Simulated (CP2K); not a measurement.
A user runs CP2K on NaCuO₂ (C2/m, 4 atoms in the cell) and asks whether the run is sound. The aim is a self-consistent single point with DFT PBEsol, GPW, DZVP-MOLOPT-SR-GTH basis, GTH-PBE potentials (GTH_POTENTIALS).

Cell that was meant: a = 3.4600 Å, b = 3.4600 Å, c = 6.1027 Å, α = 118.00°, β = 118.00°, γ = 46.78°.

Part of the input:

```
  &DFT
    BASIS_SET_FILE_NAME BASIS_MOLOPT
    POTENTIAL_FILE_NAME GTH_POTENTIALS
    CHARGE 2
    &QS
      METHOD GPW
      EPS_DEFAULT 1E-10
```

The program printed (abridged):

```
 GLOBAL| Method name                                                        CP2K
   [... lines left out ...]
                        No outer SCF

 Extrapolation method: initial_guess

 Number of electrons:                                                         30
 Number of occupied orbitals:                                                 15
 Number of molecular orbitals:                                                21

 Number of orbital functions:                                                 60
 Number of independent orbital functions:                                     60
 SCF WAVEFUNCTION OPTIMIZATION

  Step     Update method      Time    Convergence         Total energy    Change
     1 NoMix/Diag. 0.20E+00      -     0.90450338      -127.0360802680 -1.27E+02
     2 Broy./Diag. 0.20E+00      -     0.57575053      -121.7226968385  5.31E+00
     3 Broy./Diag. 0.20E+00      -     0.13024752      -123.2073693485 -1.48E+00
     4 Broy./Diag. 0.20E+00      -     0.27502312      -125.9886529649 -2.78E+00
     5 Broy./Diag. 0.20E+00      -     0.16766993      -127.8742737619 -1.89E+00
     6 Broy./Diag. 0.20E+00      -     0.04706341      -127.9354178904 -6.11E-02
   [... 15 lines left out ...]
    22 Broy./Diag. 0.20E+00      -     0.00000333      -127.8163700704  4.91E-06
    23 Broy./Diag. 0.20E+00      -     0.00000313      -127.8163759681 -5.90E-06
    24 Broy./Diag. 0.20E+00      -     0.00000120      -127.8163797818 -3.81E-06
    25 Broy./Diag. 0.20E+00      -     0.00000025      -127.8163807533 -9.71E-07
  *** SCF run converged in    25 steps ***

  Overlap energy of the core charge distribution:               0.00000019859508
  Self energy of the core charge distribution:               -274.39784367254344
  Core Hamiltonian energy:                                     77.44263450651280
  Hartree energy:                                              89.66119571581916
  Exchange-correlation energy:                                -20.52211557241774
  Smearing free energy correction:                             -0.00025192908430
  Fermi energy:                                                 0.02001419522334

  Total energy:                                              -127.81638075325181
  Total energy (extrapolated to sigma->0):                   -127.81625478870966

   [... lines left out ...]
 STRESS|                        x                   y                   z
 STRESS|      x       -6.18417272099E+05   1.14170252077E+04   9.98034077813E+03
 STRESS|      y        1.14170252077E+04  -6.39871428073E+05   4.31783494314E+03
 STRESS|      z        9.98034077813E+03   4.31783494314E+03  -6.36244027632E+05
 STRESS| 1/3 Trace                                            -6.31510909268E+05
```

Problem. Is this run sound? If not, what is wrong?

Solution. The run is not sound. The fault is an unintended net charge. A charged periodic cell changes the electron count and is neutralised by a uniform background, so energy, forces and pressure belong to another system. To fix it, remove the charge. The run converged in 25 iterations without an error; against the sound input the pressure goes from 1.45 to -63.15 GPa, the largest force goes from 0.282 to 1.362 eV/Å and no clean gap remains on the mesh (levels overlap or are partly filled), against 0.55 eV before.

An input that runs soundly differs in these lines (not the only fix; some lines may just follow from the change or write a value another way):
```diff
-    CHARGE 2
```

With that input, the run converged in 17 iterations: free energy E − TS -3474.0504 eV; top of the valence band (on the code's own zero) 3.49 eV; gap on the k-point mesh 0.55 eV; pressure 1.45 GPa; largest force (vector length) 0.282 eV/Å (DFT PBEsol, GPW, DZVP-MOLOPT-SR-GTH basis, GTH-PBE potentials (GTH_POTENTIALS)).

On the sound input: the starting cell comes from a database of published, mostly measured structures (it also holds non-ambient and calculated ones), without a prior relaxation at this level. Values carry the incompleteness of an atom-centred basis. The potentials were made for another functional than the one used.
